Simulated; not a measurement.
Consider the formation energy of the neutral As_Al in AlAs (zinc blende, F-43m). Reaction: As (R-3m) + 32 AlAs (zinc blende) → cell A + Al (fcc).

Cell A: a supercell of 64 sites of AlAs (zinc blende, F-43m) with As on an Al site (4 As at 2.59 Å); spin state with PBE: run without spin, k-point mesh 2×2×2.
```yaml
crystal:
  lattice:
    - [11.32878, 0.00000, 0.00000]
    - [0.00000, 11.32878, 0.00000]
    - [0.00000, 0.00000, 11.32878]
  atoms:
    - { symbol: Al, position: [0.00000, 0.00000, 0.00000] }
    - { symbol: As, position: [0.12500, 0.12500, 0.12500] }
    - { symbol: Al, position: [0.99983, 0.24986, 0.24986] }
    - { symbol: As, position: [0.12474, 0.37492, 0.37492] }
    - { symbol: Al, position: [0.24986, 0.99983, 0.24986] }
    - { symbol: As, position: [0.37492, 0.12474, 0.37492] }
    - { symbol: Al, position: [0.24986, 0.24986, 0.99983] }
    - { symbol: As, position: [0.37492, 0.37492, 0.12474] }
    - { symbol: Al, position: [0.00000, 0.00000, 0.50000] }
    - { symbol: As, position: [0.12427, 0.12427, 0.62519] }
    - { symbol: Al, position: [0.00017, 0.24986, 0.75014] }
    - { symbol: As, position: [0.12427, 0.37481, 0.87573] }
    - { symbol: Al, position: [0.24986, 0.00017, 0.75014] }
    - { symbol: As, position: [0.37481, 0.12427, 0.87573] }
    - { symbol: Al, position: [0.24828, 0.24828, 0.49924] }
    - { symbol: As, position: [0.36786, 0.36786, 0.63214] }
    - { symbol: Al, position: [0.00000, 0.50000, 0.00000] }
    - { symbol: As, position: [0.12427, 0.62519, 0.12427] }
    - { symbol: Al, position: [0.00017, 0.75014, 0.24986] }
    - { symbol: As, position: [0.12427, 0.87573, 0.37481] }
    - { symbol: Al, position: [0.24828, 0.49924, 0.24828] }
    - { symbol: As, position: [0.36786, 0.63214, 0.36786] }
    - { symbol: Al, position: [0.24986, 0.75014, 0.00017] }
    - { symbol: As, position: [0.37481, 0.87573, 0.12427] }
    - { symbol: Al, position: [0.00000, 0.50000, 0.50000] }
    - { symbol: As, position: [0.12474, 0.62508, 0.62508] }
    - { symbol: Al, position: [0.99983, 0.75014, 0.75014] }
    - { symbol: As, position: [0.12500, 0.87500, 0.87500] }
    - { symbol: Al, position: [0.24828, 0.50076, 0.75172] }
    - { symbol: As, position: [0.37492, 0.62508, 0.87526] }
    - { symbol: Al, position: [0.24828, 0.75172, 0.50076] }
    - { symbol: As, position: [0.37492, 0.87526, 0.62508] }
    - { symbol: Al, position: [0.50000, 0.00000, 0.00000] }
    - { symbol: As, position: [0.62519, 0.12427, 0.12427] }
    - { symbol: Al, position: [0.49924, 0.24828, 0.24828] }
    - { symbol: As, position: [0.63214, 0.36786, 0.36786] }
    - { symbol: Al, position: [0.75014, 0.00017, 0.24986] }
    - { symbol: As, position: [0.87573, 0.12427, 0.37481] }
    - { symbol: Al, position: [0.75014, 0.24986, 0.00017] }
    - { symbol: As, position: [0.87573, 0.37481, 0.12427] }
    - { symbol: Al, position: [0.50000, 0.00000, 0.50000] }
    - { symbol: As, position: [0.62508, 0.12474, 0.62508] }
    - { symbol: Al, position: [0.50076, 0.24828, 0.75172] }
    - { symbol: As, position: [0.62508, 0.37492, 0.87526] }
    - { symbol: Al, position: [0.75014, 0.99983, 0.75014] }
    - { symbol: As, position: [0.87500, 0.12500, 0.87500] }
    - { symbol: Al, position: [0.75172, 0.24828, 0.50076] }
    - { symbol: As, position: [0.87526, 0.37492, 0.62508] }
    - { symbol: Al, position: [0.50000, 0.50000, 0.00000] }
    - { symbol: As, position: [0.62508, 0.62508, 0.12474] }
    - { symbol: Al, position: [0.50076, 0.75172, 0.24828] }
    - { symbol: As, position: [0.62508, 0.87526, 0.37492] }
    - { symbol: Al, position: [0.75172, 0.50076, 0.24828] }
    - { symbol: As, position: [0.87526, 0.62508, 0.37492] }
    - { symbol: Al, position: [0.75014, 0.75014, 0.99983] }
    - { symbol: As, position: [0.87500, 0.87500, 0.12500] }
    - { symbol: As, position: [0.50000, 0.50000, 0.50000] }
    - { symbol: As, position: [0.63214, 0.63214, 0.63214] }
    - { symbol: Al, position: [0.49924, 0.75172, 0.75172] }
    - { symbol: As, position: [0.62519, 0.87573, 0.87573] }
    - { symbol: Al, position: [0.75172, 0.49924, 0.75172] }
    - { symbol: As, position: [0.87573, 0.62519, 0.87573] }
    - { symbol: Al, position: [0.75172, 0.75172, 0.49924] }
    - { symbol: As, position: [0.87573, 0.87573, 0.62519] }
```

Reference: Al (fcc, Fm-3m), 1 atom in the cell, k-point mesh 26×26×26 on the run's own vectors. Conventional cell: a = b = c = 3.9830 Å, α = β = γ = 90.00°.

Reference: As (R-3m), 2 atoms in the cell, k-point mesh 12×12×12 on the run's own vectors. Conventional cell: a = b = 3.784 Å, c = 10.102 Å, α = β = 90.00°, γ = 120.00°.

Reference: AlAs (zinc blende, F-43m), 64 atoms in the cell, the relaxed perfect crystal repeated, atoms not moved again, k-point mesh 2×2×2 on the run's own vectors.

Computed with an electronic-structure code (plane waves, PAW), its PAW set soft_1, cutoff 420 eV, 500 eV for r2SCAN. The structures are at rest with PBE+D3(BJ), within the held lattices; other levels are single points on them. Neutral cells; Fermi-Dirac smearing of at most 0.10 eV in the solids, energies taken to zero width. The lattices are those relaxed with PBE+D3(BJ), so at other levels the solids can be strained, which adds to the spread. Larger cells are relaxed from a start prepared with the learned potential CHGNet till forces fall under 0.03 eV/Å, which some starts already meet. A dispersion term (D3(BJ), or D4 for r2SCAN) was computed beside these levels and is taken off wherever the name lacks it. Space groups of crystals are read within 0.01 Å. Nuclei at rest; no vibrational terms. The structures are the rest points that the relaxations reached, not proven lowest. No correction for cell size. Mesh and cell size may move defect energies by 0.1 eV or more. The value holds for the reservoirs listed, elemental As and elemental Al. Both can't be in equilibrium with AlAs at once, so it is neither the As-rich nor the Al-rich formation energy: the As-rich one is lower, the Al-rich one higher. Cell A has symmetry P-43m within 0.02 Å and got no random move, so less symmetric positions, which may lie lower, weren't tried.

**Question.** Give the value at the level r2SCAN.

**Answer.** 2.75 eV, for As (R-3m) + 32 AlAs (zinc blende) → cell A + Al (fcc).

**Question.** List the value at the remaining levels and say how far they part.

**Answer.** 
| Method | value (eV) | less r2SCAN |
|---|---|---|
| PBE | 2.35 | -0.40 |
| r2SCAN+D4 | 2.73 | -0.02 |

The levels shown span 0.40 eV, from PBE (2.35) to r2SCAN (2.75).

The program is a code for electronic structure.
